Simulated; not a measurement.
Given:

End structure of a slab of composition PtSe2 (6 atoms a cell, 8.3 Å from the lowest to the highest atom), a constructed model, named by its composition alone, at the in-plane lattice given:

```yaml
crystal:
  lattice:
    - [3.66767, 0.00000, 0.00000]
    - [-1.83383, 3.17629, 0.00000]
    - [0.00000, 0.00000, 26.00000]
  atoms:
    - { symbol: Pt, position: [0.00000, 0.00000, 0.37212] }
    - { symbol: Se, position: [0.33333, 0.66667, 0.42370] }
    - { symbol: Se, position: [0.66667, 0.33333, 0.32016] }
    - { symbol: Pt, position: [0.33333, 0.66667, 0.58803] }
    - { symbol: Se, position: [0.66667, 0.33333, 0.64000] }
    - { symbol: Se, position: [0.00000, 0.00000, 0.53646] }
```

Model: 6-atom slab, 6x6x1 mesh, Fermi-Dirac 0.05 eV, dipole correction, all atoms relaxed; held to the start's symmetry, so lower structures may exist; no spin, no spin-orbit, no U.

**Question.** What gap of the slab on its k-mesh does PBE with D3(BJ) dispersion give?

**Answer.** 0.98 eV

**Question.** Give the highest filled level below the top vacuum level at the level PBE with D3(BJ) dispersion.

**Answer.** 5.23 eV
